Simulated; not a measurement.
Start of a relaxation of fluorite-type CoSi2 (1 1 0) on tetragonal ZrO2 (1 0 0) (film strained to the substrate, started from cuts of the bulks and a machine-learned relaxation; slabs Zr8O16 and Co6Si12, which can lie off the formulas), prepared with a machine-learned potential:

```
CELL_PARAMETERS angstrom
      5.28288     0.00000     0.19172
      0.00000     3.62105    -0.02678
      0.56415     0.39835    27.96208
ATOMIC_POSITIONS crystal
  Zr 0.42244 0.44581 0.05271
  Zr 0.91943 0.94111 0.09791
  O  0.21596 0.94466 0.04429
  O  0.69024 0.93731 0.04079
  O  0.12785 0.44123 0.10741
  O  0.64094 0.43797 0.11142
  Zr 0.50876 0.43691 0.18585
  Zr 0.00621 0.93377 0.23678
  O  0.31844 0.93708 0.18118
  O  0.80782 0.93552 0.17468
  O  0.20284 0.43374 0.24312
  O  0.71404 0.43303 0.24562
  Zr 0.54136 0.42943 0.31787
  Zr 0.03973 0.92654 0.36828
  O  0.34279 0.92977 0.31097
  O  0.83015 0.92979 0.30916
  O  0.23108 0.42632 0.37340
  O  0.74101 0.42583 0.38035
  Zr 0.65142 0.42141 0.45744
  Zr 0.14321 0.91896 0.50270
  O  0.43350 0.92165 0.44989
  O  0.92014 0.92236 0.44262
  O  0.37165 0.41785 0.51736
  O  0.90289 0.41864 0.50925
  Co 0.83312 0.90227 0.67706
  Co 0.36341 0.40682 0.59801
  Co 0.79249 0.89799 0.81549
  Co 0.31359 0.39898 0.74023
  Co 0.75799 0.89817 0.95762
  Co 0.27637 0.39911 0.87878
  Si 0.10381 0.40295 0.66854
  Si 0.08672 0.90648 0.60455
  Si 0.62694 0.90637 0.60477
  Si 0.56898 0.40281 0.66949
  Si 0.04955 0.39720 0.81181
  Si 0.05797 0.89977 0.74384
  Si 0.56863 0.89985 0.74382
  Si 0.53896 0.39739 0.81193
  Si 0.02457 0.39837 0.95092
  Si 0.00685 0.89897 0.88623
  Si 0.54083 0.89832 0.88720
  Si 0.48722 0.39770 0.95126
```

Level of theory: PBE (plane waves to 420 eV, PAW). Scalar-relativistic, without spin–orbit coupling; the runs are not spin-polarised. Its k-point mesh 5×7×1, Fermi–Dirac width 0.05 eV.

Held fixed: cell quantities a, b, gamma; free forces relaxed under 0.04 eV/Å.

Task: What does it relax into, and how much energy is released?

Result: The energy falls by 0.498 eV, and the end has space group P1.

```
CELL_PARAMETERS angstrom
      5.27983     0.00064     0.26272
      0.00051     3.62094    -0.03862
      0.94429     0.30605    27.83576
ATOMIC_POSITIONS crystal
  Zr 0.38696 0.41890 0.05251
  Zr 0.88499 0.91845 0.09668
  O  0.19326 0.91872 0.04501
  O  0.67170 0.91836 0.03756
  O  0.08372 0.41853 0.10555
  O  0.60192 0.41846 0.11006
  Zr 0.48135 0.41842 0.18624
  Zr 0.98129 0.91817 0.23304
  O  0.28982 0.91839 0.17900
  O  0.77346 0.91836 0.17384
  O  0.17353 0.41823 0.24047
  O  0.68954 0.41822 0.24512
  Zr 0.56851 0.41815 0.32113
  Zr 0.06886 0.91789 0.36769
  O  0.37622 0.91811 0.31351
  O  0.85928 0.91807 0.30906
  O  0.26051 0.41795 0.37507
  O  0.77553 0.41796 0.38071
  Zr 0.68735 0.41783 0.45837
  Zr 0.17161 0.91760 0.50291
  O  0.47189 0.91780 0.45207
  O  0.95477 0.91779 0.44334
  O  0.40634 0.41774 0.51945
  O  0.93981 0.41760 0.50864
  Co 0.84885 0.91784 0.67608
  Co 0.38866 0.41798 0.59400
  Co 0.78344 0.91778 0.81603
  Co 0.31698 0.41767 0.74014
  Co 0.72537 0.91784 0.96242
  Co 0.25832 0.41776 0.88010
  Si 0.11507 0.41790 0.67004
  Si 0.11265 0.91791 0.60706
  Si 0.65379 0.91803 0.60448
  Si 0.58730 0.41781 0.66996
  Si 0.04672 0.41780 0.81180
  Si 0.05535 0.91763 0.74517
  Si 0.57658 0.91776 0.74435
  Si 0.52613 0.41768 0.81102
  Si 0.00036 0.41786 0.95181
  Si 0.99140 0.91772 0.88634
  Si 0.51938 0.91785 0.88603
  Si 0.46331 0.41775 0.94877
```
